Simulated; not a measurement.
A stack in vacuum: Bi-slab (2×2, six atomic layers thick) on WSe2 (√7×√7), twisted by 40.9° (WSe2 trigonal-prismatic (1H); the planes next to the gap being Se below and Bi above; layers strained to one cell); the local minimum reached from a spacing of 2.9 Å with the cell fixed and eight of the 24 Bi atoms held in-plane, and another start can end elsewhere.

Method: PBE+D3(BJ) (plane waves to 420 eV, PAW). No spin–orbit coupling; with elements this heavy it can move edges by tenths of an eV. Its k-point mesh 5×5×1, Fermi–Dirac width 0.05 eV. A dipole correction is on.

Predict its spacing, binding and band alignment.


| Property | Result |
|---|---|
| gap between facing atomic planes | 3.09 Å |
| step of the vacuum level across the stack (top less bottom) | -0.03 eV |
| in-plane strain of Bi-slab against the same thin slab relaxed alone | -1.9 % |
| interaction energy of the frozen layers | -27.9 meV/Å² |
| interaction energy without the D3 term at this geometry | +3.2 meV/Å² |
| work functions of the lower and upper faces | 3.87 and 3.84 eV |
| electron and hole barriers of WSe2, by shifting the isolated sheet's edges rigidly with the potential inside it | 0.45 and 1.20 eV |
| work function of the free Bi-slab face | 3.84 eV |
| electron barrier by the Schottky–Mott rule, from the layers frozen as in the stack | 0.43 eV |
